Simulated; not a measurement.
Start of a relaxation of a free zigzag chain of Be atoms:

```yaml
crystal:
  lattice:
    - [12.50000, 0.00000, 0.00000]
    - [0.00000, 11.00000, 0.00000]
    - [0.00000, 0.00000, 3.57000]
  atoms:
    - { symbol: Be, position: [0.45380, 0.50000, 0.00000] }
    - { symbol: Be, position: [0.54620, 0.50000, 0.50000] }
```

Method: PBE (plane waves to 420 eV, PAW). Mesh 1×1×86. No spin polarisation, so a magnetic state wasn't tested. Isolated but for its images some 11 Å away. A hypothetical model. Fermi–Dirac width 0.02 eV. Atoms and the period are free.

### Question
What does it relax into, and how much energy is released?

### Answer
The free energy falls by 1.867 eV a period.

```yaml
crystal:
  lattice:
    - [12.50000, 0.00000, 0.00000]
    - [0.00000, 11.00000, 0.00000]
    - [0.00000, 0.00000, 2.15826]
  atoms:
    - { symbol: Be, position: [0.42960, 0.50000, 0.00000] }
    - { symbol: Be, position: [0.57040, 0.50000, 0.50000] }
```
